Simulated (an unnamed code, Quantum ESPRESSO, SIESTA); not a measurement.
**Code comparison for LiLaO3 (Pm-3m, 5 atoms in the cell)**

Relaxation of cell and atoms, without spin polarisation. By charge counting (Li⁺, La³⁺, O²⁻) the compound lacks electrons, so the O 2p bands hold holes; a magnetic state, which could change the volume, was not tried.

```xyz
5
Lattice="3.8226 0.0000 0.0000 0.0000 3.8226 0.0000 0.0000 0.0000 3.8226" Properties=species:S:1:pos:R:3 pbc="T T T"
Li     1.9113     1.9113     1.9113
La     0.0000     0.0000     0.0000
O      1.9113     1.9113     0.0000
O      0.0000     1.9113     1.9113
O      1.9113     0.0000     1.9113
```

Shared settings, as the unnamed code writes them: kpoints.mp_grid.grid = 6 6 6; scf.occupations.method = fermi_dirac; scf.occupations.width = 0.0073 Ry. Potentials and cutoffs stand in the table.

| code | model | final volume (Å³/atom) | cutoff |
|---|---|---|---|
| Quantum ESPRESSO | PBEsol, GBRV 1.5 ultrasoft (PBESOL) pseudopotentials | 10.51 | 40 Ry |
| SIESTA | GGA PBEsol, numerical atomic orbitals DZP, PseudoDojo PBEsol standard norm-conserving potentials (rewritten from UPF to PSML) | 10.53 | grid 400 Ry |
| unnamed code | PBEsol, PAW files made with PBE | 10.48 | default |

The spread over the programs that give each value: final volume within 0.05 Å³/atom.

SIESTA uses small atom-centred bases, whose incompleteness enters pressures, forces and empty levels differently from a plane-wave cutoff. The programs treat the finite-basis stress differently while the cell relaxes: the unnamed code adds an estimate of it.

The starting cell comes from a database of computed structures (which also holds hypothetical and non-ambient phases and stackings), without a prior relaxation at this level.

Keys are those of the unnamed code.
